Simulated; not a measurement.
## What Sn → H does to Sn

The reference is Sn (space group I4_1/amd, No. 141; a = 5.947 Å, c = 3.212 Å).

Perturbation: every Sn is replaced by H, then cell and atoms are relaxed.

Calculations: PBE (PAW; 420 eV plane waves; spin-orbit coupling left out), earlier PAW set. k-mesh 19×19×19 (Γ-centred); smearing 0.05 eV (Fermi–Dirac), for the changed cell.

The volume per atom falls by 24.99 Å³, from 28.40 Å³ to 3.41 Å³ and the space group becomes Fd-3m (No. 227) (base: I4_1/amd (No. 141)). The shortest interatomic distance shrinks by 1.776 Å to 1.304 Å and the band gap is still zero.

Final structure:

```
H
1.0
    0.00000     1.50575     1.50575
    1.50575     0.00000     1.50575
    1.50575     1.50575     0.00000
H
2
Cartesian
  0.75287   0.75287   0.75287
  0.00000   0.00000   0.00000
```

Stability against distortions was not tested. As relaxed here, H is a hypothetical phase, not in the database extracts checked.
